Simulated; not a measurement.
Na2S with two functionals, S → Te

Take Na₂S in the anti-CdI2 type structure (space group P-3m1, No. 164; a = 4.339 Å, c = 4.181 Å) as the base.

(Cell as relaxed with PBE-D3(BJ).)

Levels (PAW): PBE-D3(BJ) (420 eV, scalar-relativistic without spin-orbit coupling); PBEsol-D3(BJ) (420 eV, no SOC).

Each level relaxes its own structure.

| base | PBE-D3(BJ) | PBEsol-D3(BJ) |
|---|---|---|
| volume per atom | 22.72 Å³ | 21.66 Å³ |
| lattice parameter a | 4.339 Å | 4.297 Å |
| band gap | 1.34 eV | 1.30 eV |

Perturbation: full substitution S → Te; the structure is relaxed again.

| quantity | PBE-D3(BJ) | PBEsol-D3(BJ) |
|---|---|---|
| band gap | 0.71 eV | [?] |
| smallest direct gap | 1.12 eV | [?] |
| lattice parameter a | 4.841 Å | [?] |

**Question.** Given the PBE-D3(BJ) results, estimate those of PBEsol-D3(BJ).

**Answer.** 
- band gap, PBEsol-D3(BJ): 0.64 eV
- smallest direct gap, PBEsol-D3(BJ): 1.08 eV
- lattice parameter a, PBEsol-D3(BJ): 4.777 Å

PBE-D3(BJ)'s band gap lies 0.07 eV above PBEsol-D3(BJ)'s; PBE-D3(BJ)'s smallest direct gap lies 0.04 eV above PBEsol-D3(BJ)'s; PBE-D3(BJ)'s lattice parameter a lies 0.064 Å above PBEsol-D3(BJ)'s (1.3 %). Neither level is exact; PBEsol-D3(BJ) is the comparison here, not a measurement.

Spin-orbit coupling is missing from the scalar runs, and it is large for Te. A substituted structure can be a hypothetical phase: it was relaxed in the symmetry of its start and not tested for stability. Na2S in this structure type is a model phase that may not exist.
